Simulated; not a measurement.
(Si)6/(AlP)2 zinc blende (110) superlattice on Si

A (110) superlattice of 6 layers of Si and 2 of AlP (both in the zinc blende type), in-plane lattice that of Si; the cell holds Si12Al2P2.

The numbers are results of PBE (plane waves to 420 eV, PAW), not measurements. Scalar-relativistic, without spin–orbit coupling; PBE gaps are too small against experiment. Its k-point mesh 6×5×2, Fermi–Dirac width 0.01 eV.

- period = 15.55 Å
- in-plane lattice vector = 3.869 Å
- strain of bulk AlP held on this lattice, in plane and along the normal = -0.66 and -0.74 %, then +0.45 %
- PBE gap of the superlattice over the mesh and listed points off it = 0.75 eV

```xyz
16
Lattice="3.8690 0.0000 0.0000 0.0000 5.4673 0.0000 0.0000 0.0000 15.5482" Properties=species:S:1:pos:R:3 pbc="T T T"
Si     0.0000    -0.0096     0.0368
Si     1.9345     1.3457    -0.0007
Si     1.9345     2.6688     1.9570
Si     0.0000     4.0323     1.9311
Si     0.0000    -0.0580     3.8634
Si     1.9345     1.3076     3.8905
Si     1.9345     2.6757     5.8241
Si     0.0000     4.0412     5.7970
Si     0.0000    -0.0649     7.7305
Si     1.9345     1.2987     7.7565
Si     1.9345     2.7241     9.6507
Si     0.0000     4.0794     9.6882
Al     0.0000     0.1228    11.6348
P      1.9345     1.5251    11.6094
Al     1.9345     2.8564    13.6009
P      0.0000     4.2588    13.6263
```
